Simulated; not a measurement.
# Relaxation of the atoms of a (111) slab of KF (cut from a parent of space group no. 225; 16 atoms in the cell) at several settings

```
CELL_PARAMETERS angstrom
      7.62194     0.00000     0.00000
      3.81097     6.60079     0.00000
      0.00000     0.00000    18.59760
ATOMIC_POSITIONS crystal
  K  0.63507 0.63507 0.45880
  K  0.13507 0.13507 0.45880
  K  0.63507 0.13507 0.45880
  K  0.13507 0.63507 0.45880
  K  0.30174 0.30174 0.62361
  K  0.80174 0.80174 0.62361
  K  0.30174 0.80174 0.62361
  K  0.80174 0.30174 0.62361
  F  0.80174 0.80174 0.37639
  F  0.30174 0.30174 0.37639
  F  0.80174 0.30174 0.37639
  F  0.30174 0.80174 0.37639
  F  0.46840 0.46840 0.54120
  F  0.96840 0.96840 0.54120
  F  0.46840 0.96840 0.54120
  F  0.96840 0.46840 0.54120
```

Base: PBEsol, PAW files made with PBE. Its settings: kpoints.mp_grid.grid = 2 2 1; hamiltonian.xc = pbesol; hamiltonian.pseudopotentials = {kind: paw} (the program's default PAW files); scf.occupations.method = gaussian; scf.occupations.width = 0.136 eV.

Each line gives the change from the base single point and the result:

- atoms moved at random; relax: default → atoms; relax.f_tol: default → 0.03 eV/Å: pressure averaged over the cell with its vacuum 0.81 GPa; largest force (vector length) 0.008 eV/Å; relaxation steps 42; free energy against the base single point -639.7 meV/atom.
- atoms moved at random; scf.convergence.dr2_threshold: default (1e-07 eV) → 0.001 eV; relax: default → atoms; relax.f_tol: default → 0.03 eV/Å: pressure averaged over the cell with its vacuum 0.82 GPa; largest force (vector length) 0.003 eV/Å; relaxation steps 38; free energy against the base single point -639.7 meV/atom.
- atoms moved at random; relax: default → atoms; relax.f_tol: default → 0.1 eV/Å: pressure averaged over the cell with its vacuum 0.13 GPa; largest force (vector length) 0.018 eV/Å; relaxation steps 21; free energy against the base single point -556.8 meV/atom.

The starting cell comes from a database of computed structures (which also holds hypothetical and non-ambient phases and stackings), without a prior relaxation at this level. The slab is cut from that crystal, and its faces are unrelaxed. Its lattice was rescaled in the plane by a random factor within 2.5 % of one. Spin polarisation is off, though cut faces can carry moments. The two faces of this cut differ, and no dipole correction was used. In the base run, forces exceed 1 eV/Å. The cut is polar, and the slab rearranges strongly on relaxing: it has no gap in the base run and one of 4.6 to 5.1 eV afterwards. The run with a tolerance of 0.1 eV/Å stopped in a different structure, higher in energy, where the largest force was already below 0.03 eV/Å. Its higher energy is thus that of another structure, not a small residue of unfinished relaxation, and none of the runs is shown to reach the lowest structure.

Keys are those of the program.
